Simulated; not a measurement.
zinc blende GaP, (001) cell, strained to GaAs (held in plane at the lattice of GaAs): strain +4.38 and +4.38 % in plane, -3.78 % along the normal after relaxing.

```
CELL_PARAMETERS angstrom
      4.06417     0.00000     0.00000
      0.00000     4.06417     0.00000
      0.00000     0.00000     5.29827
ATOMIC_POSITIONS crystal
  Ga 0.00000 0.00000 0.00000
  P  0.50000 0.00000 0.25000
  Ga 0.50000 0.50000 0.50000
  P  0.00000 0.50000 0.75000
```

Levels used, each named beside its values: PBE (plane waves to 420 eV, PAW); r2SCAN (plane waves to 500 eV, PAW); PBE with spin-orbit coupling (plane waves to 420 eV, PAW); HSE06 (plane waves to 420 eV, PAW); HSE06 with spin-orbit coupling (plane waves to 420 eV, PAW). Geometries and values that name no level are of the first. Values not marked SOC have no spin–orbit coupling; PBE gaps are too small against experiment. Its k-point mesh 8×8×6, Fermi–Dirac width 0.01 eV. HSE06 ran on meshes of its own (5×5×4, 4×4×3); its edges and gaps are taken over the mesh and over extra points off it, mostly where PBE has its edges.

All levels ran on one geometry.

```json
[
 {"level": "PBE", "mesh": "8×8×6", "gap (eV)": "0.90", "valence edge over the mean potential (eV)": "3.20", "conduction edge (eV)": "4.10"},
 {"level": "r2SCAN", "mesh": "8×8×6", "gap (eV)": "1.20", "valence edge over the mean potential (eV)": "3.03", "conduction edge (eV)": "4.23"},
 {"level": "HSE06", "mesh": "5×5×4", "gap (eV)": "1.67", "valence edge over the mean potential (eV)": "2.80", "conduction edge (eV)": "4.47"},
 {"level": "PBE+SOC", "mesh": "8×8×6", "gap (eV)": "0.90", "valence edge over the mean potential (eV)": "3.21", "conduction edge (eV)": "4.10"},
 {"level": "HSE06+SOC", "mesh": "4×4×3", "gap (eV)": "1.77", "valence edge over the mean potential (eV)": "2.81", "conduction edge (eV)": "4.58"}
]
```
